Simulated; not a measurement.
SnO under a change: x(Se) = 0.333, 12 atoms, Cmme

The parent structure is SnO in the litharge type structure (space group P4/nmm, No. 129; a = 3.7934 Å, c = 4.7643 Å; layered, stacked along the Cartesian z axis).

The other end (x = 1) is SnSe (space group P4/nmm, No. 129; a model cell, its experimental status unchecked): 27.85 Å³/atom, gap 0.27 eV; this end may not be an ambient phase.

Now apply this change: a fraction x = 0.333 of the O sites is given to Se, ordered in a cell of 12 atoms (starting symmetry Cmme) and fully relaxed.

Computed with r2SCAN+rVV10 (PAW; 500 eV plane waves; no spin-orbit coupling). Settings: 9×9×10 k-points, 0.05 eV Fermi–Dirac smearing, for the changed cell.

- Volume per atom: 20.45 Å³ (base 17.14 Å³)
- Density: 6.32 g/cm³ (base 6.53 g/cm³)
- Shortest interatomic distance: 2.247 Å (base 2.216 Å)
- Band gap: zero (base about 0.01 eV)
- Deviation of the volume from the linear (Vegard-type) interpolation: -1.3 %
- Mean first-shell distances: O–Sn 2.253 Å (end compound 2.216 Å), Se–Sn 2.853 Å (end compound 2.848 Å)

Final structure:

```yaml
crystal:
  lattice:
    - [2.84926, -9.30511, 0.00000]
    - [2.84926, 9.30511, 0.00000]
    - [0.00000, 0.00000, 4.62729]
  atoms:
    - { symbol: Sn, position: [0.38605, 0.61395, 0.27450] }
    - { symbol: Sn, position: [0.75000, 0.25000, 0.24261] }
    - { symbol: Sn, position: [0.11395, 0.88605, 0.27450] }
    - { symbol: Sn, position: [0.88605, 0.11395, 0.72550] }
    - { symbol: Sn, position: [0.25000, 0.75000, 0.75739] }
    - { symbol: Sn, position: [0.61395, 0.38605, 0.72550] }
    - { symbol: Se, position: [0.25000, 0.25000, 0.00000] }
    - { symbol: O, position: [0.57238, 0.92762, 0.00000] }
    - { symbol: O, position: [0.92762, 0.57238, 0.00000] }
    - { symbol: O, position: [0.07238, 0.42762, 0.00000] }
    - { symbol: O, position: [0.42762, 0.07238, 0.00000] }
    - { symbol: Se, position: [0.75000, 0.75000, 0.00000] }
```

Each cell is one ordered arrangement of few atoms, which overstates ordering effects compared with a random alloy. Stability against distortions was not tested. The final runs are not spin-polarised. SnSe changed shape or symmetry markedly on relaxing and may have left the parent's structure type. Under x(Se) = 0.333, 12 atoms, Cmme the cell changed shape markedly on relaxing but kept its space group. The zero or small gap of Sn3SeO2, SnO and SnSe can change with the level of theory.
